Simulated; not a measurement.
## How far to go with the k-point mesh: a (100) slab of IrW (cut from a parent of space group no. 51; 8 atoms in the cell)

```yaml
crystal:
  lattice:
    - [2.78128, 0.00000, 0.00000]
    - [0.00000, 4.83960, 0.00000]
    - [0.00000, 0.00000, 20.72431]
  atoms:
    - { symbol: Ir, position: [0.50000, 0.32243, 0.33777] }
    - { symbol: Ir, position: [0.50000, 0.67757, 0.44592] }
    - { symbol: W, position: [0.00000, 0.82738, 0.33777] }
    - { symbol: W, position: [0.00000, 0.17262, 0.44592] }
    - { symbol: Ir, position: [0.50000, 0.32243, 0.55408] }
    - { symbol: Ir, position: [0.50000, 0.67757, 0.66223] }
    - { symbol: W, position: [0.00000, 0.82738, 0.55408] }
    - { symbol: W, position: [0.00000, 0.17262, 0.66223] }
```

Method of the run: PBEsol, default PAW files made with PBE (plane waves).

Base settings: basis.ecutwfc = 420 eV; kpoints.mp_grid.grid = 7 3 1; hamiltonian.xc = pbesol; hamiltonian.pseudopotentials = {kind: paw} (the program's default PAW files); scf.occupations.method = gaussian; scf.occupations.width = 0.1 eV.

Only quantities that move along the ladder and can be compared are tabulated.

The count of work is k-points × plane waves × bands × iterations; it is no time. Core times come from one kind of shared machine, to one figure; runs under 30 s give none.

The starting cell comes from a database of computed structures (which also holds hypothetical and non-ambient phases and stackings), without a prior relaxation at this level. The slab is cut from that crystal, and its faces are unrelaxed. Its lattice was rescaled by up to half a per cent. Spin polarisation is off. In the base run, forces exceed 1 eV/Å. Without a gap this mesh is coarse (it stands for a supercell whose shortest in-plane vector is 15 Å).

```csv
kpoints.mp_grid.grid,free energy less the last step's (meV/atom),largest difference of a force vector from the last step's (eV/Å),count of work / last,core time / last (rough)
2 2 1,14.06,1.181,0.028,–
3 2 1,-31.09,0.792,0.025,–
4 2 1,-40.62,0.296,0.037,–
4 3 1,1.68,0.347,0.042,–
5 3 1,21.94,0.221,0.042,–
7 3 1,5.25,0.255,0.050,–
6 4 1,-6.79,0.185,0.083,–
7 4 1,-6.57,0.191,0.075,–
9 5 1,-0.55,0.117,0.10,–
10 6 1,-1.26,0.090,0.15,–
12 7 1,0.51,0.064,0.17,–
14 8 1,0.06,0.033,0.25,–
16 9 1,0.20,0.024,0.31,0.3
19 11 1,-0.03,0.009,0.38,0.4
22 13 1,0.21,0.007,0.53,0.7
26 15 1,0.11,0.007,0.70,0.6
30 18 1,0.00,0.000,1.0,1
```

Coarsest kpoints.mp_grid.grid that holds the free energy within 2 meV/atom of the last step, with all finer ones: 9 5 1, at 0.10 of the last step's count of work; the step before is off by 6.6 meV/atom.

Two neighbours can agree and both be off: 6 4 1 and 7 4 1 differ by 0.23 meV/atom in the free energy, yet lie about 6.6 meV/atom from the last step.

Keys are those of the program.
